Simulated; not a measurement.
The parent structure is a 16-atom supercell of MoP (space group P-6m2, No. 187) at its relaxed geometry.

```yaml
crystal:
  lattice:
    - [6.41255, 0.00000, -3.17380]
    - [-3.20627, 5.55343, 0.00000]
    - [1.60314, -2.77671, 6.34759]
  atoms:
    - { symbol: Mo, position: [0.00000, 0.00000, 0.00000] }
    - { symbol: Mo, position: [0.00000, 0.25000, 0.50000] }
    - { symbol: Mo, position: [0.00000, 0.50000, 0.00000] }
    - { symbol: Mo, position: [0.00000, 0.75000, 0.50000] }
    - { symbol: Mo, position: [0.50000, 0.12500, 0.25000] }
    - { symbol: Mo, position: [0.50000, 0.37500, 0.75000] }
    - { symbol: Mo, position: [0.50000, 0.62500, 0.25000] }
    - { symbol: Mo, position: [0.50000, 0.87500, 0.75000] }
    - { symbol: P, position: [0.33333, 0.37500, 0.41667] }
    - { symbol: P, position: [0.33333, 0.62500, 0.91667] }
    - { symbol: P, position: [0.33333, 0.87500, 0.41667] }
    - { symbol: P, position: [0.33333, 0.12500, 0.91667] }
    - { symbol: P, position: [0.83333, 0.50000, 0.66667] }
    - { symbol: P, position: [0.83333, 0.75000, 0.16667] }
    - { symbol: P, position: [0.83333, 0.00000, 0.66667] }
    - { symbol: P, position: [0.83333, 0.25000, 0.16667] }
```

Calculations: unnamed code, PBEsol, PAW, cutoff 420 eV, no spin-orbit coupling.

For the base:

```
Property    Value
--------  -------
Pressure  0.0 GPa
```

The change: one H atom is added in an open site, starting 1.93 Å from the nearest host atom, atoms relaxed at fixed cell, starting from a slightly rattled geometry.

Q: What happens to the pressure?

A: The pressure goes from zero to 2.6 GPa.

Q: Predict the new final site of the added atom.

A: The final site of the added atom comes out as 3 Mo at 1.86 Å (trigonal planar).

Q: How does this affect the largest displacement of a host atom from its site in the perfect cell?

A: The largest displacement of a host atom from its site in the perfect cell comes out as 0.04 Å.

The cell is small, so the values are those of an ordered compound at a high defect concentration; dilute-limit values will differ. All final runs are without spin polarisation. An odd electron count without spin: Mo8P8H and MoP. The defect cell is not spin-polarised.
